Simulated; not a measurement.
ZnTe (F-43m), the program with PBEsol with spin-orbit coupling, rigid bands: Condition of this run: hydrostatic pressure 2 GPa (the target of the relaxation). band gap 1.13 eV, N_c = 6.96e17 cm⁻³ and N_v = 1.36e19 cm⁻³ at 300 K, conductivity masses of 0.0952 mₑ (electrons) and 0.432 mₑ (holes). Take k_BT = 0.02585 eV.

Q: Find the intrinsic carrier density and the intrinsic Fermi level.

A: n_i = √(N_c N_v) exp(−E_g/2k_BT) = 3.08e18 × exp(−21.86) = 9.9e8 cm⁻³. The level lies (k_BT/2) ln(N_v/N_c) = 38 meV from mid-gap (positive towards the conduction band). Each 0.1 eV added to the gap lowers n_i by a factor of 6.9.

Q: What thermal injection velocity √(2k_BT/πm) limits a ballistic channel?

A: 1.74e7 cm/s for electrons and 8.19e6 cm/s for holes, a ratio of √(m_h/m_e) = 2.13, for dilute carriers.

Rigid, parabolic bands with the computed gap; masses take one relaxation time for all states.
